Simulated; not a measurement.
Functionals compared on Cl on the 1x1 (0001) surface of W2C (cut with top plane 3 W), one in a 1x1 cell, started at the site 'hollow W-W-W over C at depth 3.5 Å', in the program (plane waves, PAW). The structure was relaxed with PBE; the other rows are single points on it, each with its references at the same level. Cutoff 420 eV.

Host crystal: W2C, a metal or without a clear band gap (PBE).

Model: 18-atom slab, 7.0 Å thick at the start under the adsorbate (thin: gaps and levels are the slab's own), 6x6x1 mesh, Fermi-Dirac 0.1 eV, dipole correction, 8 atoms held, the rest relaxed; held to the start's symmetry, so lower structures may exist; no spin, no spin-orbit, no U, no dispersion correction. At the end it is bonded to 3 W. In PBE it is, or lies within 0.03 eV of, the lowest of the starts that converged. These notes are the PBE run's. Adsorption energies are against ½ Cl2(g). A negative adsorption energy means that the adsorbate is more stable on the surface than in its reference.

```
functional  adsorption energy (eV)  work function of the top face (eV)  change of the work function (eV)          rough cost of the single point
----------  ----------------------  ----------------------------------  --------------------------------  --------------------------------------
PBE                          -3.03                                4.30                             -0.65                                       –
RPBE                           [?]                                 [?]                               [?]  about 30 core-seconds (a rough figure)
```

Question: Fill in the missing entries.

Answer: 
- RPBE, adsorption energy (eV): -2.74
- RPBE, work function of the top face (eV): 4.20
- RPBE, change of the work function (eV): -0.61

The program is an electronic-structure code.
